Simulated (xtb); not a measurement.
xtb 6.7.1, GFN2-xTB: Cc1ccsc1-c1cc(F)c(-c2ccccc2)s1, 29 atoms. The geometry is a generated start, not checked to be a minimum at this level.

```yaml
method: GFN2-xTB
"--acc": 1 (default)
"--etemp (K)": 300 (default)
detailed input (--input): "none: ANC optimiser, Lindh (1995) Hessian, microcycle=20, maxdispl=1.0, hlow=0.01 (default)"
basis_functions: 95
valence_electrons: 90
```

```xyz
29

C      3.7291     0.8248     1.3132
C      3.7458    -0.1662     0.1938
C      4.9264    -0.8751    -0.2137
C      4.6942    -1.7425    -1.2553
S      3.0651    -1.7135    -1.7557
C      2.6504    -0.5361    -0.5772
C      1.3043    -0.0272    -0.4904
C      0.9121     1.2922    -0.5821
C     -0.4873     1.4296    -0.4355
F     -1.0935     2.6255    -0.4928
C     -1.1606     0.2440    -0.2393
C     -2.5973     0.0080    -0.0340
C     -3.3561     0.9111     0.7272
C     -4.7242     0.7086     0.9301
C     -5.3557    -0.3991     0.3709
C     -4.6210    -1.3027    -0.3924
C     -3.2526    -1.0999    -0.5948
S     -0.0372    -1.0596    -0.2153
H      2.8817     0.6447     1.9825
H      3.6570     1.8433     0.9188
H      4.6437     0.7584     1.9118
H      5.9017    -0.7539     0.2431
H      5.4044    -2.3931    -1.7467
H      1.5913     2.1166    -0.7539
H     -2.8866     1.7831     1.1779
H     -5.2945     1.4176     1.5247
H     -6.4196    -0.5568     0.5276
H     -5.1116    -2.1659    -0.8349
H     -2.7093    -1.8158    -1.2075
```

The structure is relaxed from this start with --opt LEVEL for the levels crude, sloppy, loose, lax, normal, tight, vtight, extreme, once each. Up to the end of the extreme run atoms move by at most 1.1 Å along an axis.

### Question
What is the loosest level that ends within 5 meV of the extreme run, and how many cycles does it take?

### Answer
lax: 31 cycles against 68, ending 3.0 meV above.

```csv
level,cycles,energy above the extreme run (meV),gradient norm (eV/Å)
crude,4,100,0.36
sloppy,12,24,0.18
loose,17,15,0.066
lax,31,3.0,0.023
normal,37,1.4,0.0094
tight,57,0.13,0.0034
vtight,68,under 0.01,0.0021
extreme,68,—,0.0021
```
